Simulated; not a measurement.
**A computed series for BaTiO3: response to strain**

Take BaTiO3 in the cubic perovskite structure (space group Pm-3m, No. 221; a = 4.019 Å) as the base. Axes: x, y, z lie along the cube axes.

Strains are applied to the cell and any free atomic positions relax; under biaxial strain the out-of-plane vector relaxes too.

Method: PBE (PAW, no SOC).

| biaxial strain, plane normal [111], relaxed out of plane (%) | band gap (eV) |
|---|---|
| 0 | 1.78 |
| 0.5 | ? |
| 1 | 1.70 |
| 1.5 | 1.66 |
| 2 | 1.61 |
| 2.5 | 1.57 |

Problem. Fit E_g = E₀ + Dε (ε in %) to the rows shown and predict the withheld row.

Solution. Least squares on the printed values gives E₀ = 1.78 eV, D = -84.6 meV per % of strain (largest residual 0.00 eV); this predicts 1.74 eV, and the run gives 1.74 eV, in agreement.

No phonon test of stability was made. The final runs are not spin-polarised. Many cubic perovskites are stable only at high temperature; tilts and polar distortions were not tested. This is not the structure that BaTiO3 has at room temperature and ambient pressure.
